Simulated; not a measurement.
Task: Name crystals whose resistivity at 300 K lies between 13.5 and 21 μΩ·cm and whose logarithmic mean phonon energy lies between 13.2 and 21 meV, by PBEsol, DFPT electron-phonon coupling, linearised Boltzmann equation.

Result: Many crystals can fit; among those computed here:
- ZrAg (P4/nmm): 14.8 μΩ·cm, 14.3 meV
- LaS (Fm-3m): 13.9 μΩ·cm, 15.5 meV
- Lu3InN (Pm-3m): 21 μΩ·cm, 17.3 meV

Metals; harmonic phonons alone scatter; means over directions. Halving the electron mesh moves these values by up to 5 %; q meshes are mostly untested. Some of the runs warned that the eigensolver left states short of its tolerance. Spin-orbit coupling is left out.

Formula and space group known from diffraction (Crystallography Open Database), not checked to be the room-temperature form: LaS (Fm-3m), Lu3InN (Pm-3m), ZrAg (P4/nmm). The missing spin-orbit coupling matters most for Lu3InN (Pm-3m).
